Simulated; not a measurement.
# What tensor shear ε_xy = +2.00 % does to YN

The reference is YN in the rock salt structure (space group Fm-3m, No. 225; a = 4.8957 Å). Axes: x, y, z lie along the cube axes.

The change: tensor shear ε_xy = +2.00 % (engineering shear γ = 0.0400), atoms relaxed at fixed cell.

Method: Kohn–Sham DFT with the r2SCAN functional, run with PAW and 500 eV plane waves, spin-orbit coupling left out. k-mesh 12×12×12 (Γ-centred); smearing 0.05 eV (Fermi–Dirac).

The shortest interatomic distance stays 2.448 Å and the energy rises by 9.6 meV/atom. The pressure (mean of the normal stresses, compression positive) stays essentially unchanged (0.00 GPa against 0.01 GPa) and the band gap drops by 0.11 eV (0.58 eV → 0.47 eV). The gap character comes out as indirect, Γ → X and the smallest direct gap falls by 0.13 eV to 0.85 eV. The valence-band top at Γ (three highest levels, from the VBM) goes from 0.00, 0.00, 0.00 eV to 0.00, -0.10, -0.18 eV and the valley order (the lowest conduction-band minima on the path, energy above the VBM, named in the base's zone) changes from X along ⟨100⟩ 0.58 eV to X along [001] 0.47 eV; X along [100] 0.48 eV. The stress (xx, yy, zz, yz, xz, xy; compression positive) amounts to (0.10, 0.10, -0.16, 0.00, 0.00, -5.27) GPa.

Final structure:

```yaml
crystal:
  lattice:
    - [0.04896, 2.44784, 2.44784]
    - [2.44784, 0.04896, 2.44784]
    - [2.49679, 2.49679, 0.00000]
  atoms:
    - { symbol: Y, position: [0.00000, 0.00000, 0.00000] }
    - { symbol: N, position: [0.50000, 0.50000, 0.50000] }
```

The cells carry an imposed strain or load. No phonon test of stability was made. Labels are those of the standard path for the cell's own space group.
